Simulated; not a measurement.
Carrier doping in MgO

Take MgO in the rock salt structure (space group Fm-3m, No. 225; a = 4.254 Å) as the base.

Carriers are added at fixed cell with a uniform background; the Fermi–Dirac width is that of 300 K.

The values are results of PBE/PAW, without spin polarisation or spin-orbit coupling, not measurements. Holes in the O 2p bands can order magnetically at high density, which these runs leave out.

Candidates:
(a) holes 1.0×10^21 cm⁻³
(b) holes 2.0×10^22 cm⁻³
(c) electrons 1.0×10^22 cm⁻³

Before the change:

```
Quantity                        Value
----------------------------  -------
Gap between the host's bands  4.46 eV
```

**Question.** Order them by gap between the host's bands, highest first.

**Answer.** (b) holes 2.0×10^22 cm⁻³ (5.19 eV), (a) holes 1.0×10^21 cm⁻³ (4.50 eV), (c) electrons 1.0×10^22 cm⁻³ (4.24 eV)

Charged cell with a jellium background: band edges are those of the host's band count, energies are not comparable with the neutral cell, and many-body gap narrowing is missing. No phonon test of stability was made.
